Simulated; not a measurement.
CsSnI3: pressure series

Take CsSnI₃ in the cubic perovskite structure (space group Pm-3m, No. 221; a = 6.224 Å) as the base.

Cell and atoms are relaxed at each pressure.

Level of theory: r2SCAN (plane waves to 500 eV, PAW, spin-orbit coupling left out).

```tsv
pressure (GPa)	volume per atom (Å³/atom)
-1	51.534
0	48.232
3	?
7	38.193
15	33.425
30	28.765
50	25.442
75	22.883
100	21.111
```

### Question
Fit the third-order Birch–Murnaghan form P(V) = (3B₀/2)[(V₀/V)^(7/3) − (V₀/V)^(5/3)]·[1 + (3/4)(B₀′ − 4)((V₀/V)^(2/3) − 1)] (squares taken in P) to the rows shown and predict the withheld row.

### Answer
Least squares on the printed values gives V₀ = 48.050 Å³/atom, B₀ = 18.2 GPa, B₀′ = 4.5; this predicts 42.428 Å³/atom, and the run gives 42.419 Å³/atom, 0.009 lower.

A case with no gap was solved on a k-mesh chosen for an insulator, which is coarse for it. Load acts through the strain it causes; cell and atoms are relaxed under it. Whether these cells are dynamically stable was not tested. No other phases were tried under pressure. All final runs are without spin polarisation. Many cubic perovskites are stable only at high temperature; tilts and polar distortions were not tested.

The program is an electronic-structure code.
